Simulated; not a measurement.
Take ZnO in the wurtzite structure (space group P6_3mc, No. 186; a = 3.230 Å, c = 5.214 Å) as the base.

The values are results of PBEsol, no spin-orbit coupling, not measurements.

Strains are applied to the cell and any free atomic positions relax.

One change was made to it. Results:

| quantity | base | after |
|---|---|---|
| valence-band top at Γ (three highest levels, from the VBM) | 0.00, 0.00, -0.10 eV | 0.00, 0.00, -0.08 eV |
| pressure (mean of the normal stresses, compression positive) | 0.00 GPa | -6.88 GPa |
| mean gap deformation potential ΔEg/Δln V | – | -1.4 eV |

What was done to the base?
A. isotropic strain +2.40 %
B. isotropic strain +1.80 %
C. isotropic strain +1.20 %
D. isotropic strain +3.00 %
E. isotropic strain +0.60 %

B, isotropic strain +1.80 %. For comparison, the pressure in the other runs: isotropic strain +1.20 % gives -4.79 GPa; isotropic strain +0.60 % gives -2.50 GPa; isotropic strain +2.40 % gives -8.80 GPa; isotropic strain +3.00 % gives -10.56 GPa.

Stability against distortions was not tested.
